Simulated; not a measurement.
Defect migration in theta Al2O3: O vacancy, charge state +2. Calculation: PBE, PAW (plane waves to 420 eV).

Cell of 120 host sites held at the relaxed PBE lattice; the Γ point alone; Fermi-Dirac width 0.01 eV, spin-restricted; finite-size errors left in. No zero-point or tunnelling terms. The host's phase is taken as given; its stability against other phases was not computed. The charge state is imposed; whether it is stable for some Fermi level was not computed. Forms of the defect that were not tried may lie lower.

Barriers: single points on a 2×2×2 k-point mesh shifted by half a step at the bands' geometries (they differ from the bands' own by up to 0.05 eV, and are uncertain by about as much).

Relaxed starting cell (atoms counted from 1):

```yaml
crystal:
  lattice:
    - [11.93380, 0.00000, 0.00000]
    - [0.00000, 8.82269, 0.00000]
    - [-2.74920, 0.00000, 11.00407]
  atoms:
    - { symbol: Al, position: [0.08926, 0.99987, 0.39337] }
    - { symbol: Al, position: [0.03029, 0.99987, 0.79899] }
    - { symbol: Al, position: [0.08676, 0.33463, 0.40166] }
    - { symbol: Al, position: [0.09246, 0.32893, 0.90127] }
    - { symbol: Al, position: [0.08676, 0.66511, 0.40167] }
    - { symbol: Al, position: [0.09246, 0.67081, 0.90127] }
    - { symbol: Al, position: [0.41036, 0.16668, 0.10084] }
    - { symbol: Al, position: [0.41092, 0.16639, 0.60118] }
    - { symbol: Al, position: [0.40957, 0.49987, 0.10305] }
    - { symbol: Al, position: [0.41347, 0.49987, 0.60726] }
    - { symbol: Al, position: [0.41036, 0.83306, 0.10084] }
    - { symbol: Al, position: [0.41092, 0.83335, 0.60118] }
    - { symbol: Al, position: [0.15803, 0.18695, 0.17743] }
    - { symbol: Al, position: [0.16298, 0.16542, 0.65462] }
    - { symbol: Al, position: [0.15973, 0.49987, 0.15961] }
    - { symbol: Al, position: [0.15727, 0.49987, 0.66338] }
    - { symbol: Al, position: [0.15803, 0.81279, 0.17743] }
    - { symbol: Al, position: [0.16298, 0.83432, 0.65462] }
    - { symbol: Al, position: [0.34653, 0.99987, 0.33927] }
    - { symbol: Al, position: [0.34059, 0.99987, 0.84181] }
    - { symbol: Al, position: [0.34690, 0.33636, 0.34778] }
    - { symbol: Al, position: [0.34155, 0.33335, 0.84259] }
    - { symbol: Al, position: [0.34690, 0.66339, 0.34778] }
    - { symbol: Al, position: [0.34155, 0.66639, 0.84259] }
    - { symbol: O, position: [0.16239, 0.99987, 0.54785] }
    - { symbol: O, position: [0.16154, 0.33056, 0.05948] }
    - { symbol: O, position: [0.15651, 0.33340, 0.55643] }
    - { symbol: O, position: [0.16154, 0.66918, 0.05948] }
    - { symbol: O, position: [0.15651, 0.66634, 0.55643] }
    - { symbol: O, position: [0.34026, 0.16522, 0.44330] }
    - { symbol: O, position: [0.33704, 0.16494, 0.94523] }
    - { symbol: O, position: [0.34324, 0.49987, 0.45043] }
    - { symbol: O, position: [0.33769, 0.49987, 0.94682] }
    - { symbol: O, position: [0.34025, 0.83453, 0.44331] }
    - { symbol: O, position: [0.33704, 0.83480, 0.94523] }
    - { symbol: O, position: [0.16926, 0.99987, 0.27128] }
    - { symbol: O, position: [0.17127, 0.99987, 0.77254] }
    - { symbol: O, position: [0.17533, 0.33771, 0.29154] }
    - { symbol: O, position: [0.17312, 0.33087, 0.78442] }
    - { symbol: O, position: [0.17533, 0.66203, 0.29154] }
    - { symbol: O, position: [0.17312, 0.66887, 0.78442] }
    - { symbol: O, position: [0.32143, 0.16163, 0.21152] }
    - { symbol: O, position: [0.32702, 0.16681, 0.71470] }
    - { symbol: O, position: [0.32702, 0.49987, 0.21994] }
    - { symbol: O, position: [0.32569, 0.49987, 0.71719] }
    - { symbol: O, position: [0.32143, 0.83811, 0.21152] }
    - { symbol: O, position: [0.32702, 0.83293, 0.71470] }
    - { symbol: O, position: [0.49453, 0.99987, 0.12880] }
    - { symbol: O, position: [0.49545, 0.99987, 0.62681] }
    - { symbol: O, position: [0.49392, 0.33334, 0.12998] }
    - { symbol: O, position: [0.49716, 0.33177, 0.62857] }
    - { symbol: O, position: [0.49392, 0.66640, 0.12998] }
    - { symbol: O, position: [0.49716, 0.66798, 0.62857] }
    - { symbol: O, position: [0.00534, 0.16626, 0.36857] }
    - { symbol: O, position: [0.00417, 0.16479, 0.87511] }
    - { symbol: O, position: [0.00311, 0.49987, 0.37195] }
    - { symbol: O, position: [0.00948, 0.49987, 0.87712] }
    - { symbol: O, position: [0.00534, 0.83348, 0.36857] }
    - { symbol: O, position: [0.00417, 0.83495, 0.87511] }
    - { symbol: Al, position: [0.59387, 0.16610, 0.39851] }
    - { symbol: Al, position: [0.58830, 0.16639, 0.89696] }
    - { symbol: Al, position: [0.59202, 0.49987, 0.39905] }
    - { symbol: Al, position: [0.59012, 0.49987, 0.89834] }
    - { symbol: Al, position: [0.59387, 0.83364, 0.39851] }
    - { symbol: Al, position: [0.58830, 0.83335, 0.89696] }
    - { symbol: Al, position: [0.91181, 0.99987, 0.10004] }
    - { symbol: Al, position: [0.89383, 0.99987, 0.58584] }
    - { symbol: Al, position: [0.91178, 0.33381, 0.10354] }
    - { symbol: Al, position: [0.91149, 0.33144, 0.60568] }
    - { symbol: Al, position: [0.91178, 0.66593, 0.10354] }
    - { symbol: Al, position: [0.91149, 0.66830, 0.60568] }
    - { symbol: Al, position: [0.65741, 0.99987, 0.15549] }
    - { symbol: Al, position: [0.65594, 0.99987, 0.66032] }
    - { symbol: Al, position: [0.65702, 0.33306, 0.15736] }
    - { symbol: Al, position: [0.66004, 0.33371, 0.65929] }
    - { symbol: Al, position: [0.65702, 0.66668, 0.15736] }
    - { symbol: Al, position: [0.66004, 0.66603, 0.65929] }
    - { symbol: Al, position: [0.84103, 0.16871, 0.33508] }
    - { symbol: Al, position: [0.84003, 0.17033, 0.84695] }
    - { symbol: Al, position: [0.84172, 0.49987, 0.34432] }
    - { symbol: Al, position: [0.84489, 0.49987, 0.84349] }
    - { symbol: Al, position: [0.84103, 0.83103, 0.33508] }
    - { symbol: Al, position: [0.84003, 0.82941, 0.84695] }
    - { symbol: O, position: [0.65849, 0.16726, 0.05317] }
    - { symbol: O, position: [0.66614, 0.16381, 0.55598] }
    - { symbol: O, position: [0.65905, 0.49987, 0.05533] }
    - { symbol: O, position: [0.66289, 0.49987, 0.55533] }
    - { symbol: O, position: [0.65849, 0.83249, 0.05317] }
    - { symbol: O, position: [0.66614, 0.83593, 0.55598] }
    - { symbol: O, position: [0.83444, 0.99987, 0.43351] }
    - { symbol: O, position: [0.83743, 0.99987, 0.94614] }
    - { symbol: O, position: [0.84433, 0.32950, 0.44782] }
    - { symbol: O, position: [0.84035, 0.33485, 0.94839] }
    - { symbol: O, position: [0.84433, 0.67024, 0.44782] }
    - { symbol: O, position: [0.84036, 0.66489, 0.94839] }
    - { symbol: O, position: [0.67411, 0.16804, 0.28179] }
    - { symbol: O, position: [0.67447, 0.16449, 0.78384] }
    - { symbol: O, position: [0.67591, 0.49987, 0.28571] }
    - { symbol: O, position: [0.67472, 0.49987, 0.78475] }
    - { symbol: O, position: [0.67411, 0.83170, 0.28179] }
    - { symbol: O, position: [0.67447, 0.83525, 0.78383] }
    - { symbol: O, position: [0.82709, 0.99987, 0.21148] }
    - { symbol: O, position: [0.83896, 0.99986, 0.72225] }
    - { symbol: O, position: [0.82761, 0.33252, 0.21607] }
    - { symbol: O, position: [0.82799, 0.33284, 0.71930] }
    - { symbol: O, position: [0.82761, 0.66722, 0.21607] }
    - { symbol: O, position: [0.82799, 0.66690, 0.71930] }
    - { symbol: O, position: [0.99983, 0.16536, 0.12646] }
    - { symbol: O, position: [0.99318, 0.15424, 0.63542] }
    - { symbol: O, position: [0.99793, 0.49987, 0.13199] }
    - { symbol: O, position: [0.99464, 0.49987, 0.63179] }
    - { symbol: O, position: [0.99984, 0.83438, 0.12646] }
    - { symbol: O, position: [0.99318, 0.84550, 0.63542] }
    - { symbol: O, position: [0.50776, 0.99987, 0.37118] }
    - { symbol: O, position: [0.50332, 0.99987, 0.86979] }
    - { symbol: O, position: [0.50727, 0.33211, 0.37306] }
    - { symbol: O, position: [0.50401, 0.33362, 0.87103] }
    - { symbol: O, position: [0.50727, 0.66763, 0.37306] }
    - { symbol: O, position: [0.50401, 0.66612, 0.87103] }
```
Cell charge +2.

End state 1 differs by these moves (Å; atoms that move under 0.08 Å are left out):

```
atom  element     Δx     Δy     Δz
----  -------  -----  -----  -----
1          Al  -0.05  -0.01   0.09
2          Al   0.46   0.04   1.13
3          Al   0.05  -0.01  -0.09
4          Al  -0.46   0.04  -1.13
13         Al   0.00  -0.36   0.00
15         Al  -0.07   0.18   0.20
16         Al   0.09  -0.01  -0.10
17         Al   0.07   0.18  -0.20
18         Al  -0.09  -0.01   0.10
19         Al  -0.02  -0.03   0.09
21         Al   0.02  -0.03  -0.09
25          O  -0.09   0.00   0.09
26          O   0.00  -2.89   0.00
27          O   0.09   0.00  -0.09
32          O  -0.02  -0.01  -0.08
34          O   0.02  -0.01   0.08
36          O   0.02  -0.04   0.22
37          O  -0.01   0.02   0.13
38          O  -0.02  -0.04  -0.22
39          O   0.01   0.02  -0.13
40          O   0.00   0.08   0.00
42          O   0.00   0.09   0.00
44          O  -0.04  -0.04  -0.09
46          O   0.04  -0.04   0.09
67         Al   0.16   0.02   0.22
69         Al  -0.16   0.02  -0.22
80         Al   0.02   0.02  -0.10
81         Al  -0.07   0.03   0.04
82         Al  -0.02   0.02   0.10
83         Al   0.07   0.03  -0.04
90          O   0.08   0.03   0.16
92          O  -0.08   0.03  -0.16
103         O  -0.12   0.00  -0.03
105         O   0.12   0.00   0.03
109         O   0.00   0.22   0.00
111         O  -0.03  -0.11   0.04
113         O   0.03  -0.11  -0.04
```

Q: Predict the forward and backward barriers to end state 1 from PBE, PAW.

A: forward 1.93 eV, backward 1.93 eV; at the saddle point atom 26 has neighbours Al at 1.78, Al at 1.79 Å. The saddle point's order was not checked.

End state 2 differs by these moves (Å; atoms that move under 0.08 Å are left out):

| atom | element | Δx | Δy | Δz |
|---|---|---|---|---|
| 2 | Al | 0.47 | 0.00 | 1.10 |
| 7 | Al | 0.87 | 0.00 | -0.52 |
| 12 | Al | 0.00 | -0.02 | 0.09 |
| 13 | Al | -0.17 | -0.18 | -0.26 |
| 17 | Al | 0.05 | 0.18 | -0.21 |
| 18 | Al | -0.07 | -0.02 | 0.05 |
| 19 | Al | -0.09 | -0.15 | 0.19 |
| 21 | Al | -0.07 | 0.12 | 0.10 |
| 30 | O | 0.06 | 0.01 | -0.06 |
| 31 | O | 0.11 | 0.01 | -0.05 |
| 32 | O | -0.08 | 0.06 | 0.04 |
| 34 | O | -0.06 | -0.07 | 0.12 |
| 36 | O | 0.09 | 0.08 | 0.14 |
| 37 | O | 0.01 | 0.01 | 0.13 |
| 38 | O | 0.07 | -0.12 | -0.08 |
| 40 | O | 0.00 | 0.04 | -0.07 |
| 42 | O | -1.48 | -1.39 | -1.68 |
| 46 | O | 0.03 | -0.02 | 0.11 |
| 60 | Al | -0.09 | 0.00 | -0.03 |
| 61 | Al | 0.11 | 0.00 | -0.11 |
| 66 | Al | -0.09 | -0.03 | 0.00 |
| 67 | Al | 0.17 | 0.00 | 0.19 |
| 68 | Al | -0.08 | 0.02 | -0.03 |
| 72 | Al | 0.00 | -0.07 | 0.13 |
| 74 | Al | 0.00 | 0.07 | 0.11 |
| 78 | Al | -0.01 | -0.02 | 0.09 |
| 79 | Al | 0.08 | -0.03 | -0.08 |
| 82 | Al | 0.02 | 0.00 | 0.10 |
| 84 | O | -0.27 | -0.01 | -0.01 |
| 85 | O | -0.08 | 0.02 | -0.05 |
| 90 | O | 0.06 | -0.01 | 0.13 |
| 97 | O | 0.04 | 0.02 | -0.07 |
| 103 | O | -0.11 | 0.00 | -0.07 |
| 108 | O | -0.17 | 0.01 | 0.01 |
| 109 | O | 0.06 | 0.11 | -0.07 |
| 113 | O | 0.05 | -0.11 | -0.05 |
| 114 | O | -0.08 | -0.02 | -0.01 |

Q: What forward and backward barriers to end state 2 does PBE, PAW give?

A: forward 2.19 eV, backward 2.13 eV; at the saddle point atom 42 has neighbours Al at 1.80, Al at 1.91 Å. The saddle point's order was not checked.

End state 3 differs by these moves (Å; atoms that move under 0.08 Å are left out):

| atom | element | Δx | Δy | Δz |
|---|---|---|---|---|
| 1 | Al | -0.88 | 0.00 | 0.61 |
| 2 | Al | 0.44 | 0.00 | 1.14 |
| 3 | Al | 0.09 | -0.03 | -0.04 |
| 4 | Al | -0.02 | 0.05 | -0.09 |
| 5 | Al | 0.09 | 0.03 | -0.04 |
| 6 | Al | -0.02 | -0.05 | -0.09 |
| 13 | Al | 0.09 | -0.03 | -0.35 |
| 14 | Al | -0.05 | 0.03 | 0.11 |
| 16 | Al | 0.04 | 0.00 | -0.08 |
| 17 | Al | 0.09 | 0.03 | -0.35 |
| 18 | Al | -0.05 | -0.03 | 0.11 |
| 19 | Al | 0.17 | 0.00 | 0.10 |
| 25 | O | -0.11 | 0.00 | 0.16 |
| 26 | O | 0.06 | 0.08 | -0.12 |
| 28 | O | 0.06 | -0.08 | -0.12 |
| 36 | O | 0.42 | 0.00 | -2.27 |
| 37 | O | -0.01 | 0.00 | 0.19 |
| 38 | O | 0.03 | -0.07 | -0.12 |
| 40 | O | 0.03 | 0.07 | -0.12 |
| 42 | O | -0.02 | -0.04 | 0.07 |
| 46 | O | -0.02 | 0.04 | 0.07 |
| 57 | O | -0.05 | 0.00 | -0.08 |
| 67 | Al | 0.06 | 0.00 | 0.33 |
| 90 | O | 0.33 | 0.00 | 0.18 |
| 103 | O | -0.17 | 0.00 | 0.03 |
| 109 | O | 0.03 | 0.09 | -0.07 |
| 113 | O | 0.03 | -0.09 | -0.07 |
| 114 | O | 0.09 | 0.00 | 0.04 |

Q: What forward and backward barriers to end state 3 does PBE, PAW give?

A: forward 1.93 eV, backward 1.87 eV; at the saddle point atom 36 has neighbours 2 Al at 1.69 Å. The saddle point's order was not checked, and it lies on a symmetry element of the cell, where a band can be held.

End state 4 differs by these moves (Å; atoms that move under 0.15 Å are left out):

```
atom  element     Δx     Δy     Δz
----  -------  -----  -----  -----
2          Al   0.41   0.01   1.08
13         Al   0.29  -0.18  -0.17
17         Al  -0.04   0.22  -0.21
28          O  -0.21  -0.02  -0.03
42          O   0.14   0.04   0.06
66         Al  -0.76  -0.50  -0.18
67         Al   0.17   0.00   0.20
68         Al  -0.75   0.49  -0.22
72         Al  -0.07   0.05   0.17
74         Al  -0.06  -0.05   0.14
83         Al   0.06   0.03  -0.14
86          O   0.32  -0.10   0.01
88          O   0.32   0.11   0.03
90          O   0.05   0.01   0.16
102         O  -0.09   0.04   0.13
103         O  -0.14   0.00  -0.09
108         O   2.01  -1.41  -0.77
110         O  -0.18  -0.13  -0.05
112         O  -0.22   0.12   0.01
```

Q: Give the forward and backward barriers to end state 4 at the level PBE, PAW.

A: forward 2.50 eV, backward 1.62 eV; at the saddle point atom 108 has neighbours Al at 1.75, Al at 1.79 Å. The saddle point's order was not checked.
